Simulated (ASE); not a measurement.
FeAl (CsCl type), cell Al27Fe27, with the crystal as the starting point [in the run: it stayed crystalline; mean temperature 785 K (target 790 K)]; MD at a mean temperature of 785 K and a mean pressure of 0.1 GPa, 3.0 ps sampled (in preparation the cell's shape was held).

**Question.** Predict the coordination of Al (bonds up to Al-Al 3.54, Al-Fe 3.62 Å); first peak of g(Al-Fe); Fe-Al-Fe angle; Al-Al-Al angle; Al-Fe-Fe angle from the machine-learned potential CHGNet 0.3.0 run with ASE.

**Answer.** 
- coordination of Al (bonds up to Al-Al 3.54, Al-Fe 3.62 Å) = 14.00 (14-fold 100 %)
- first peak of g(Al-Fe) = 2.51 Å, height 7.7
- Fe-Al-Fe angle = mean 102°, spread 34°, most frequent near 70°
- Al-Al-Al angle = mean 106°, spread 33°, most frequent near 88°
- Al-Fe-Fe angle = mean 90°, spread 35°, most frequent near 56°
